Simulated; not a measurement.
## BaTiO3, point defects

Take a 15-atom supercell of BaTiO3 in the cubic perovskite structure (space group Pm-3m, No. 221) at its relaxed geometry as the base.

```xyz
15
Lattice="3.9699 -3.9699 -3.9699 0.0000 3.9699 -3.9699 3.9699 0.0000 3.9699" Properties=species:S:1:pos:R:3 pbc="T T T"
Ba     0.0000     0.0000     0.0000
Ba     3.9699     0.0000    -3.9699
Ba     3.9699     0.0000     0.0000
Ti     5.9548    -1.9849    -1.9849
Ti     1.9849    -1.9849    -1.9849
Ti     1.9849     1.9849    -1.9849
O      3.9699    -1.9849    -1.9849
O      3.9699     1.9849    -1.9849
O      3.9699     1.9849     1.9849
O      1.9849     1.9849     0.0000
O      5.9548    -1.9849     0.0000
O      1.9849     1.9849    -3.9699
O      1.9849     0.0000     1.9849
O      5.9548     0.0000    -1.9849
O      1.9849     0.0000    -1.9849
```

One neutral defect a cell, atoms relaxed at fixed cell.

Computed with DFT with PBEsol, PAW potentials and a 420 eV plane-wave cutoff, no spin-orbit coupling.

```json
[
 {"change": "perfect supercell", "pressure": "0.0 GPa", "largest displacement of a host atom from its site in the perfect cell": "–"},
 {"change": "O on a Ba site (antisite), symmetric start", "pressure": "-4.5 GPa", "largest displacement of a host atom from its site in the perfect cell": "0.08 Å"},
 {"change": "Ba vacancy", "pressure": "-2.8 GPa", "largest displacement of a host atom from its site in the perfect cell": "0.15 Å"},
 {"change": "Ti on a O site (antisite), symmetric start", "pressure": "11.9 GPa", "largest displacement of a host atom from its site in the perfect cell": "0.22 Å"},
 {"change": "Ti vacancy, symmetric start", "pressure": "6.5 GPa", "largest displacement of a host atom from its site in the perfect cell": "0.14 Å"},
 {"change": "Ti interstitial (started 1.72 Å from the nearest host atom)", "pressure": "14.4 GPa", "largest displacement of a host atom from its site in the perfect cell": "0.46 Å"}
]
```

Other magnetic orders, which the real material may have, were not ruled out. The cell is small, so the values are those of an ordered compound at a high defect concentration; dilute-limit values will differ. A case with no gap was solved on a k-mesh chosen for an insulator, which is coarse for it. Defects with a symmetric start kept the site's symmetry and may sit on a saddle; the others started slightly shaken. No Hubbard U is applied, and correlation can decide whether such a compound is a metal. Spin-polarised in the final run: O on a Ba site (antisite), Ba vacancy, Ti on a O site (antisite), Ti vacancy and Ti interstitial (started 1.72 Å from the nearest host atom); the other runs are not. Many cubic perovskites are stable only at high temperature; tilts and polar distortions were not tested. This is not the structure that BaTiO3 has at room temperature and ambient pressure.
